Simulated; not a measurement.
Defect: Al vacancy in AlRh (Pm-3m), neutral cell. These are PBE, PAW (plane waves to 420 eV) values and carry that method's errors.

Settings: 54 host sites, the relaxed PBE lattice, a 2×2×2 k-point mesh shifted by half a step, smearing 0.10 eV, spin-restricted, no image-charge correction. Static, classical nuclei. Forms of the defect that were not tried may lie lower.

Barriers: single points on a 3×3×3 k-point mesh shifted by half a step at the bands' geometries (they differ from the bands' own by up to 0.07 eV, and are uncertain by about as much).

The step: Rh moves across to the other sublattice, leaving an antisite beside a new vacancy. Atoms about the jump, Cartesian Å from the middle of the jump, before and after:

| atom | x0 | y0 | z0 | x1 | y1 | z1 |
|---|---|---|---|---|---|---|
| Rh1 | 0.65 | 0.65 | 0.65 | -0.65 | -0.65 | -0.65 |
| Al2 | 2.08 | -0.85 | -0.86 | 2.00 | -0.77 | -0.78 |
| Al3 | -0.85 | -0.85 | 2.08 | -0.78 | -0.78 | 2.00 |
| Al4 | -0.85 | 2.08 | -0.86 | -0.77 | 2.00 | -0.78 |
| Rh5 | 0.65 | 0.65 | -2.36 | 0.68 | 0.68 | -2.45 |
| Rh6 | -2.36 | 0.65 | 0.65 | -2.45 | 0.68 | 0.68 |
| Rh7 | 0.65 | -2.36 | 0.65 | 0.68 | -2.45 | 0.68 |
| Rh8 | 0.65 | -2.36 | -2.36 | 0.68 | -2.37 | -2.37 |
| Rh9 | -2.36 | -2.36 | 0.65 | -2.37 | -2.37 | 0.68 |
| Rh10 | -2.36 | 0.65 | -2.36 | -2.37 | 0.68 | -2.37 |
| Al11 | 2.13 | -0.85 | 2.13 | 2.10 | -0.81 | 2.10 |
| Al12 | 2.13 | 2.13 | -0.86 | 2.10 | 2.10 | -0.81 |
| Al13 | -0.85 | 2.13 | 2.13 | -0.81 | 2.10 | 2.10 |

### Question
Give the saddle-point geometry and the barrier.

### Answer

```csv
atom,x,y,z
Rh1,-0.15,-0.15,-0.15
Al2,2.16,-0.85,-0.86
Al3,-0.85,-0.85,2.15
Al4,-0.85,2.16,-0.86
Rh5,0.70,0.70,-2.49
Rh6,-2.48,0.70,0.69
Rh7,0.70,-2.48,0.69
Rh8,0.65,-2.31,-2.32
Rh9,-2.31,-2.31,0.64
Rh10,-2.31,0.65,-2.32
Al11,2.06,-0.80,2.05
Al12,2.06,2.06,-0.81
Al13,-0.80,2.06,2.05
```
It lies 2.60 eV above the start and 0.53 eV above the end. The saddle point's order was not checked, and it lies on a symmetry element of the cell, where a band can be held.
